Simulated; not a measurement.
A computed series for HfO2: response to strain

Take HfO₂ in the fluorite structure (space group Fm-3m, No. 225) as the base.

```
CELL_PARAMETERS angstrom
      0.00000     2.52188     2.52188
      2.52188     0.00000     2.52188
      2.52188     2.52188     0.00000
ATOMIC_POSITIONS crystal
  Hf 0.00000 0.00000 0.00000
  O  0.25000 0.25000 0.25000
  O  0.75000 0.75000 0.75000
```

Cartesian axes are those of the cell as printed.

Strains are applied to the cell and any free atomic positions relax; under biaxial strain the out-of-plane vector relaxes too.

Calculations: Kohn–Sham DFT with the PBEsol functional, run with PAW and 420 eV plane waves, scalar-relativistic without spin-orbit coupling.

Notes on the quantities. energy relative to the base: free energy F.

| case | out-of-plane strain | shortest interatomic distance | gap character | energy relative to the base |
|---|---|---|---|---|
| base | – | 2.184 Å | – | 0 meV/atom |
| biaxial strain −2.00 %, plane normal [001], relaxed out of plane | +0.81 % | 2.161 Å | indirect, X → Γ | +18 meV/atom |
| biaxial strain −1.50 %, plane normal [001], relaxed out of plane | +0.60 % | 2.167 Å | indirect, X → Γ | +10 meV/atom |
| biaxial strain −1.00 %, plane normal [001], relaxed out of plane | +0.39 % | 2.172 Å | direct at X | +4.4 meV/atom |
| biaxial strain −0.50 %, plane normal [001], relaxed out of plane | +0.19 % | 2.178 Å | direct at X | +1.1 meV/atom |
| biaxial strain +0.50 %, plane normal [001], relaxed out of plane | -0.18 % | 2.190 Å | direct at M | +1.1 meV/atom |
| biaxial strain +1.00 %, plane normal [001], relaxed out of plane | -0.36 % | 2.196 Å | direct at M | +4.2 meV/atom |
| biaxial strain +1.50 %, plane normal [001], relaxed out of plane | -0.54 % | 2.202 Å | indirect, M → X | +9.4 meV/atom |
| biaxial strain +2.00 %, plane normal [001], relaxed out of plane | -0.70 % | 2.208 Å | indirect, M → X | +17 meV/atom |
| biaxial strain +2.50 %, plane normal [001], relaxed out of plane | -0.86 % | 2.214 Å | indirect, M → Γ | +26 meV/atom |

Spin-orbit coupling, missing from the scalar runs, can matter with Hf. No phonon test of stability was made. This is not the structure that HfO2 has at room temperature and ambient pressure. Labels are those of the standard path for the cell's own space group.
